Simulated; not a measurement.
Functionals compared on a constructed model of the (111) surface of silicon, (√3x√3)R30° Ag adatom at T4 (bottom of the slab: 3 F on 3 bottom sites), in the program (plane waves, PAW). The structure was relaxed with PBE; the other rows are single points on it. Cutoff 420 eV (500 eV for r2SCAN).

Model: 28-atom slab, 13.8 Å thick at the start with caps and adatoms (thin: gaps and levels are the slab's own), 5x5x1 mesh, Fermi-Dirac 0.025 eV, dipole correction, 6 atoms held, the rest relaxed; symmetry of the start imposed; no spin (no spin-polarised run to compare, though such a face may carry moments), no spin-orbit, no U. The slab shows no gap over 0.04 eV on its mesh. In PBE it is, or lies within 0.01 eV a 1x1 cell of, the lowest of the 2 structures of its composition computed so far; subsurface sites and larger cells were not tried. These notes are the PBE run's.

```
functional  work function of the top face (eV)  rough cost of the single point
----------  ----------------------------------  ------------------------------
PBE                                       4.43                               –
r2SCAN                              (withheld)        roughly 2.6 core-minutes
```

Q: Complete the blanks.

A: 
- r2SCAN, work function of the top face (eV): 4.44

The program is an electronic-structure code.
